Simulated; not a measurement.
**Effect of holes 7.0×10^21 cm⁻³ on MoS2**

The parent structure is MoS2 (space group R3m, No. 160; a = 3.175 Å, c = 18.585 Å (hexagonal axes); layered, stacked along the Cartesian z axis).

One thing is altered: 0.379 holes added to each cell, a density of 7.0×10^21 cm⁻³, with a uniform compensating background at fixed cell and a 300 K Fermi–Dirac width.

Level of theory: r2SCAN+rVV10 (PAW; 500 eV plane waves; no spin-orbit coupling). k-mesh 21×21×21 (Γ-centred); smearing 0.0259 eV (Fermi–Dirac).

The gap between the host's bands shrinks by 0.088 eV (1.02 eV → 0.94 eV) and the gap character stays indirect, T → k = (0.143, 0.476, -0.191) in the run's primitive reciprocal basis. The Fermi level relative to the doped band's edge (positive inside the band; to 0.05 eV) comes out as +1.05 eV.

Charged cell with a jellium background: band edges are those of the host's band count, energies are not comparable with the neutral cell, and many-body gap narrowing is missing. Gaps are read on the SCF mesh and a high-symmetry path. Whether these cells are dynamically stable was not tested.
